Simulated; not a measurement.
Structure of amorphous Al28O42Cu2 (periodic cell): The frame is taken from the quench, at a set temperature of 300 K (mean kinetic temperature of the stretch 320 K), run with the CHGNet potential and a short-range wall. O atoms were pushed apart under 1.9 Å during the dynamics, to hinder bonds among them. The volume is set by the preparation, not predicted. It is a model cell: composition and starting density were chosen by hand, and all elements were melted together. The stretch lasted under a few ps.

```xyz
72
Lattice="9.2307 0.0000 0.0000 0.0000 9.2307 0.0000 0.0000 0.0000 9.2307" Properties=species:S:1:pos:R:3 pbc="T T T"
Al     7.6464     0.2519     7.2679
Al     2.9202     4.1646     4.7905
Al     8.2194     9.0707     0.4736
Al     8.5823     8.7011     4.1680
Al     1.5593     8.3428     1.6250
Al     0.4780     6.1625     8.3417
Al     8.7832     3.6207     4.8862
Al     5.5752     8.3791     4.7736
Al     3.1040     6.3178     6.7181
Al     1.3898     8.6601     8.0049
Al     6.0862     2.1754     8.7128
Al     0.5499     5.7487     3.2232
Al     6.9086     4.8376     8.2904
Al     5.5633     7.6369     9.1178
Al     4.0230     0.0486     7.2242
Al     3.6001     6.5024     3.2460
Al     7.8839     6.5340     5.6826
Al     0.7913     1.5657     2.6660
Al     1.3619     1.5954     5.9039
Al     0.5932     3.0121     8.6374
Al     3.5364     0.9282     3.9479
Al     3.6715     3.7589     8.4503
Al     8.2099     3.4314     1.6777
Al     5.9674     0.3861     2.1872
Al     4.7537     3.3976     2.4975
Al     3.2358     1.4301     0.4919
Al     5.6601     5.2489     4.8034
Al     6.7367     5.6269     2.0160
O      8.9672     6.9527     4.2922
O      6.8517     8.8954     3.5837
O      2.2524     0.3762     6.7945
O      0.2504     2.8938     6.3446
O      5.4310     3.8343     8.0567
O      7.9120     3.5286     9.0655
O      8.6786     2.7241     3.3078
O      1.0992     4.7046     8.8965
O      7.0623     8.3500     8.5324
O      9.1790     0.6350     8.1478
O      4.7653     0.8561     8.5780
O      2.6703     2.3079     4.8438
O      8.2550     5.8236     7.3578
O      0.4897     2.3865     1.1517
O      4.0758     2.9513     0.8591
O      3.4087     4.6167     2.8318
O      6.0321     6.8639     5.6063
O      4.9467     1.6329     3.0133
O      0.6339     0.6842     4.4661
O      3.9588     8.3151     3.9241
O      7.4162     4.7351     5.0391
O      2.4289     0.8342     2.3572
O      9.1982     9.0713     2.2357
O      2.4599     9.0186     0.1706
O      5.5726     6.0740     3.1657
O      3.4025     5.9288     4.9540
O      0.3103     7.6843     0.1612
O      1.0998     4.5419     4.3819
O      4.3163     7.4726     7.6164
O      6.8364     1.7213     7.2156
O      3.0644     4.5857     6.9221
O      1.7855     6.9446     2.7608
O      6.4065     3.8402     2.0019
O      4.8753     3.7130     4.7777
O      2.3586     2.4156     8.3961
O      8.4524     5.2721     2.0819
O      4.7423     0.4895     5.5988
O      7.8480     8.4536     5.8805
O      6.2201     6.1019     0.2589
O      6.9462     1.2148     0.9187
O      1.4863     6.9709     7.1956
O      5.0424     8.3464     1.4401
Cu     5.8328     2.5272     5.8152
Cu     2.2937     4.9396     1.1175
```

Level of theory: PBE, scalar-relativistic without spin-orbit coupling (plane waves to 420 eV, PAW). Sampling: the zone centre alone; Fermi-Dirac width 0.02 eV; no spin polarisation.

### Question
What static pressure (without the ions' kinetic part) does the frame have on this sampling and cutoff?

### Answer
1.09 GPa

### Question
Which atoms bear the largest forces, and how large is the r.m.s. force component?

### Answer
O67 (3.04 eV/Å along [0.46, -0.85, 0.27]), Al18 (2.56 eV/Å along [-0.53, -0.32, 0.79]), Al14 (2.36 eV/Å along [-0.86, 0.51, -0.06]), Al22 (2.13 eV/Å along [-0.68, 0.39, -0.61]), O60 (2.01 eV/Å along [0.77, 0.08, -0.64]), Al28 (1.94 eV/Å along [-0.51, -0.09, -0.86]), Al26 (1.89 eV/Å along [-0.37, -0.92, -0.13]), O69 (1.88 eV/Å along [0.64, 0.73, -0.23]). The r.m.s. component is 0.74 eV/Å.
